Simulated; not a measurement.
The starting structures come from a database of crystals and need not be the phases stable at ambient conditions.

 Where the default PAW files enter, the runs use the earlier of the program's two default sets.

Consider the following.

```yaml
crystal:
  lattice:
    - [4.82587, 0.00000, 0.00000]
    - [0.00000, 7.65414, 0.00000]
    - [0.00000, 0.00000, 4.82587]
  atoms:
    - { symbol: Te, position: [0.97275, 0.00000, 0.02725] }
    - { symbol: Te, position: [0.47275, 0.25000, 0.47275] }
    - { symbol: Te, position: [0.02725, 0.50000, 0.97275] }
    - { symbol: Te, position: [0.52725, 0.75000, 0.52725] }
    - { symbol: O, position: [0.86051, 0.81527, 0.25994] }
    - { symbol: O, position: [0.24006, 0.06527, 0.36051] }
    - { symbol: O, position: [0.13949, 0.31527, 0.74006] }
    - { symbol: O, position: [0.75994, 0.56527, 0.63949] }
    - { symbol: O, position: [0.63949, 0.93473, 0.75994] }
    - { symbol: O, position: [0.25994, 0.68473, 0.86051] }
    - { symbol: O, position: [0.36051, 0.43473, 0.24006] }
    - { symbol: O, position: [0.74006, 0.18473, 0.13949] }
```

Space group of this cell: P4_32_12. The cell is taken as given.

These are r2SCAN (plane waves, PAW) values and carry that method's errors.

No spin-orbit coupling. Scaled by the factor s: all lengths (ions clamped). The k-mesh is 6×4×6 in all rows, and the band gap is the one between the band edges found on that mesh.

```
s     mean pressure (GPa)  band gap (eV)
----  -------------------  -------------
0.98                 10.9           3.76
1.00                  0.4           3.52
1.02                 -7.4              ?
```

**Question.** Take the slope of the band gap against ln s from the two given rows, extrapolate to s = 1.02, and say what the run there gives.

**Answer.** Slope = (3.76 − 3.52) / ln 0.98 = -11.9 eV. The line gives 3.52 + (-11.9) × ln 1.02 = 3.28 eV. The run gives 3.26 eV, 0.02 eV under the line, 11 % of the predicted step.
